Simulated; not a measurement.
**Effect of C on a Ta site (antisite) on TaC**

Start from an 8-atom supercell of TaC in the rock salt structure (space group Fm-3m, No. 225; a = 4.476 Å) at its relaxed geometry.

The change: a neutral C on a Ta site (antisite), atoms relaxed at fixed cell, starting from a slightly rattled geometry.

All numbers come from PBE, spin-orbit coupling left out. k-mesh 8×8×8 (Γ-centred); smearing 0.05 eV (Fermi–Dirac).

| quantity | base | changed | shift |
|---|---|---|---|
| pressure | -0.1 GPa | -8.2 GPa | -8.1 GPa |
| largest displacement of a host atom from its site in the perfect cell, rigid shift of the lattice taken out | – | 0.45 Å | – |
| shift of the substituted atom off its lattice site, rigid shift of the lattice taken out | – | 0.89 Å | – |

Final structure:

```yaml
crystal:
  lattice:
    - [-4.47586, 0.00000, 0.00000]
    - [0.00000, 0.00000, 4.47586]
    - [0.00000, 4.47586, 0.00000]
  atoms:
    - { symbol: C, position: [0.99833, 0.00449, 0.99550] }
    - { symbol: C, position: [0.50198, 0.10976, 0.49185] }
    - { symbol: C, position: [0.50195, 0.50822, 0.89027] }
    - { symbol: C, position: [0.10350, 0.50817, 0.49183] }
    - { symbol: C, position: [0.38754, 0.39377, 0.60627] }
    - { symbol: Ta, position: [0.98766, 0.50856, 0.00611] }
    - { symbol: Ta, position: [0.98768, 0.99390, 0.49143] }
    - { symbol: Ta, position: [0.50240, 0.99391, 0.00614] }
```

Cost of the whole job for the changed cell (relaxation, final SCF and bands): roughly 15 core-minutes.

In so small a cell the defect repeats every few ångströms: this is an ordered compound, not a dilute defect. The final runs are not spin-polarised. The changed cell, Ta3C5, has an odd electron count; the 8-atom TaC cell has an even one (68). The defect cell is not spin-polarised.
